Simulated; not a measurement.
Starting geometry of a relaxation of a model of amorphous Zr$_{20}$O$_{42}$Ti, as a machine-learned potential (CHGNet) left it. It is a model cell: composition and starting density were chosen by hand, and all elements were melted together.

```xyz
63
Lattice="9.3235 0.0000 0.0000 0.0000 9.3235 0.0000 0.0000 0.0000 9.3235" Properties=species:S:1:pos:R:3 pbc="T T T"
Zr     3.5108     7.3354     5.8625
Zr     6.9337     1.3668     0.4219
Zr     8.1718     6.9802     1.1263
Zr     5.8788     2.1713     3.5030
Zr     0.0500     3.8638     2.3184
Zr     0.6990     0.9772     0.7376
Zr     5.2504     1.0263     6.7438
Zr     1.8312     2.2450     6.9863
Zr     3.1042     4.1755     3.7144
Zr     5.6939     5.1427     1.6995
Zr     3.7562     2.7227     0.7497
Zr     2.2504     0.9077     3.8329
Zr     5.3032     8.2592     3.3235
Zr     4.5896     8.1163     8.9753
Zr     2.2345     7.1947     2.0056
Zr     1.2333     6.0175     8.2841
Zr     8.4625     0.5499     6.5032
Zr     0.1780     6.7272     4.7715
Zr     6.8108     6.7272     6.9356
Zr     7.6250     3.5810     5.8056
O      3.6722     8.9985     7.1122
O      1.9323     9.2289     1.9115
O      4.0987     2.6755     7.1561
O      4.9288     0.9405     9.1631
O      0.7536     5.8870     1.0161
O      2.5181     2.6563     5.0155
O      4.4640     4.5034     0.0044
O      8.6562     2.5210     0.7541
O      5.4874     7.3627     5.2120
O      6.6318     6.9070     2.6681
O      4.6424     0.7120     4.6687
O      2.1436     4.3127     7.7492
O      8.1864     8.0274     5.8017
O      9.3164     2.9971     6.5810
O      1.1002     5.0328     3.8528
O      5.2369     4.1539     3.5948
O      0.4833     0.6758     7.9561
O      3.8044     5.9420     2.5914
O      3.5595     5.2061     5.6070
O      6.3758     8.7010     7.5676
O      8.3001     9.0669     0.6803
O      0.9331     0.6640     5.4207
O      0.1439     7.4784     2.9001
O      2.5741     7.2896     9.1921
O      4.2006     8.2330     1.6405
O      2.2885     1.8605     9.0315
O      3.7931     2.0930     2.7509
O      2.8586     8.0722     4.0215
O      0.7766     1.9111     2.7612
O      7.0599     1.8778     7.7308
O      6.8932     1.5689     5.3327
O      7.8510     3.3063     3.7615
O      8.0246     5.5628     5.4895
O      8.5306     6.4959     8.2682
O      6.1845     6.7899     0.1738
O      4.5805     6.5273     7.5316
O      6.4038     0.4910     2.4677
O      2.2412     3.8051     1.7803
O      7.7372     4.9589     1.5462
O      6.1171     4.5902     6.9020
O      5.9151     2.9049     1.4172
O      1.4705     6.9223     6.3843
Ti     4.2504     4.5963     7.2928
```

Level of theory: PBE, scalar-relativistic without spin-orbit coupling (plane waves to 420 eV, PAW). Sampling: the zone centre alone; Fermi-Dirac width 0.02 eV; no spin polarisation. The cell may change its volume, not its shape.

Bonds are counted up to Zr-Zr 3.41 Å, Zr-O 2.54 Å, Zr-Ti 3.27 Å, O-O 1.58 Å, O-Ti 2.49 Å, Ti-Ti 3.12 Å. Two cations that share two anions don't count as bonded, nor two that share one unless they lie closer than Zr-Zr 3.32 Å, Zr-Ti 3.18 Å, Ti-Ti 3.04 Å.

### Question
What does the relaxation do?

### Answer
The energy falls by 14 meV/atom in 28 steps, and the largest force component goes from 0.67 to 0.023 eV/Å. The run converged. The volume changes by +0.5 %, to 814.7 Å³ (the energy change holds a step of up to some meV/atom where a fresh plane-wave basis is taken at the new cell). Stress components of up to 1.5 GPa stay. Mean coordination at one set of cut-offs (metal atoms count anions alone where O, N, F or Cl are present): Zr 6.25 to 6.20, O 3.12 to 3.07, Ti 6.00 to 5.00.

### Question
How do the atoms move (Å, apart from the cell's own change and a common shift)?

### Answer

```json
[
 {"atom": "O35", "dx": "0.49", "dy": "0.65", "dz": "0.01"},
 {"atom": "O42", "dx": "-0.33", "dy": "-0.45", "dz": "-0.49"},
 {"atom": "O52", "dx": "0.47", "dy": "0.39", "dz": "-0.24"},
 {"atom": "Zr18", "dx": "0.04", "dy": "0.63", "dz": "0.06"},
 {"atom": "Zr20", "dx": "0.18", "dy": "0.36", "dz": "-0.43"},
 {"atom": "O32", "dx": "-0.46", "dy": "-0.01", "dz": "0.10"},
 {"atom": "O51", "dx": "-0.06", "dy": "0.45", "dz": "0.00"},
 {"atom": "Zr5", "dx": "0.08", "dy": "-0.04", "dz": "-0.42"},
 {"atom": "O34", "dx": "-0.05", "dy": "-0.10", "dz": "-0.40"},
 {"atom": "O53", "dx": "0.26", "dy": "0.31", "dz": "0.08"},
 {"atom": "O33", "dx": "-0.24", "dy": "0.28", "dz": "0.10"},
 {"atom": "Zr17", "dx": "0.02", "dy": "0.34", "dz": "-0.16"},
 {"atom": "O37", "dx": "0.13", "dy": "0.21", "dz": "-0.26"},
 {"atom": "O40", "dx": "-0.28", "dy": "-0.14", "dz": "0.17"},
 {"atom": "O31", "dx": "0.23", "dy": "-0.22", "dz": "0.14"},
 {"atom": "O50", "dx": "-0.01", "dy": "-0.34", "dz": "0.05"},
 {"atom": "O47", "dx": "0.00", "dy": "-0.34", "dz": "-0.02"},
 {"atom": "Ti63", "dx": "0.33", "dy": "-0.02", "dz": "0.07"},
 {"atom": "O49", "dx": "0.02", "dy": "-0.04", "dz": "-0.29"},
 {"atom": "O59", "dx": "-0.02", "dy": "-0.05", "dz": "-0.28"},
 {"atom": "Zr4", "dx": "-0.18", "dy": "-0.21", "dz": "0.04"},
 {"atom": "Zr8", "dx": "0.02", "dy": "0.27", "dz": "0.06"},
 {"atom": "Zr12", "dx": "-0.18", "dy": "-0.05", "dz": "-0.17"},
 {"atom": "O39", "dx": "0.00", "dy": "-0.12", "dz": "0.22"},
 {"atom": "O22", "dx": "-0.15", "dy": "-0.19", "dz": "-0.08"},
 {"atom": "Zr9", "dx": "0.00", "dy": "0.17", "dz": "0.18"},
 {"atom": "O58", "dx": "0.13", "dy": "0.02", "dz": "0.18"},
 {"atom": "O55", "dx": "-0.12", "dy": "-0.01", "dz": "0.18"},
 {"atom": "O60", "dx": "0.19", "dy": "0.07", "dz": "-0.07"},
 {"atom": "Zr15", "dx": "0.01", "dy": "-0.16", "dz": "0.15"},
 {"atom": "O38", "dx": "0.18", "dy": "-0.02", "dz": "0.09"},
 {"atom": "O29", "dx": "-0.07", "dy": "-0.18", "dz": "0.03"},
 {"atom": "O30", "dx": "0.05", "dy": "-0.16", "dz": "0.11"},
 {"atom": "O36", "dx": "0.03", "dy": "-0.17", "dz": "0.09"},
 {"atom": "O28", "dx": "-0.01", "dy": "-0.08", "dz": "-0.17"},
 {"atom": "Zr6", "dx": "0.00", "dy": "-0.12", "dz": "-0.14"},
 {"atom": "Zr13", "dx": "0.02", "dy": "-0.18", "dz": "0.05"},
 {"atom": "O54", "dx": "-0.06", "dy": "0.15", "dz": "0.08"},
 {"atom": "O26", "dx": "-0.12", "dy": "-0.11", "dz": "-0.06"},
 {"atom": "O62", "dx": "0.02", "dy": "0.12", "dz": "0.12"},
 {"atom": "Zr16", "dx": "-0.12", "dy": "0.11", "dz": "0.02"},
 {"atom": "O27", "dx": "0.08", "dy": "-0.14", "dz": "0.04"},
 {"atom": "Zr14", "dx": "-0.09", "dy": "-0.08", "dz": "0.11"},
 {"atom": "O61", "dx": "0.03", "dy": "-0.11", "dz": "0.10"},
 {"atom": "O57", "dx": "0.04", "dy": "-0.14", "dz": "0.04"},
 {"atom": "O44", "dx": "-0.02", "dy": "-0.11", "dz": "0.10"},
 {"atom": "O43", "dx": "-0.15", "dy": "0.01", "dz": "-0.03"},
 {"atom": "Zr2", "dx": "-0.05", "dy": "-0.13", "dz": "0.06"},
 {"atom": "Zr11", "dx": "0.01", "dy": "-0.10", "dz": "0.11"},
 {"atom": "O56", "dx": "-0.03", "dy": "-0.07", "dz": "0.10"},
 {"atom": "O45", "dx": "-0.05", "dy": "-0.02", "dz": "0.12"},
 {"atom": "Zr7", "dx": "-0.03", "dy": "-0.06", "dz": "0.10"},
 {"atom": "Zr19", "dx": "0.02", "dy": "0.12", "dz": "0.03"},
 {"atom": "Zr3", "dx": "-0.07", "dy": "-0.02", "dz": "0.10"},
 {"atom": "Zr10", "dx": "0.06", "dy": "-0.10", "dz": "0.03"},
 {"atom": "O41", "dx": "0.02", "dy": "-0.04", "dz": "-0.11"},
 {"atom": "O24", "dx": "-0.05", "dy": "-0.03", "dz": "0.10"},
 {"atom": "O48", "dx": "-0.06", "dy": "0.03", "dz": "0.09"},
 {"atom": "O46", "dx": "-0.01", "dy": "0.08", "dz": "0.06"},
 {"atom": "O25", "dx": "-0.04", "dy": "-0.06", "dz": "0.06"},
 {"atom": "Zr1", "dx": "-0.02", "dy": "-0.04", "dz": "0.08"},
 {"atom": "O21", "dx": "-0.03", "dy": "-0.05", "dz": "0.03"},
 {"atom": "O23", "dx": "-0.02", "dy": "0.01", "dz": "0.00"}
]
```
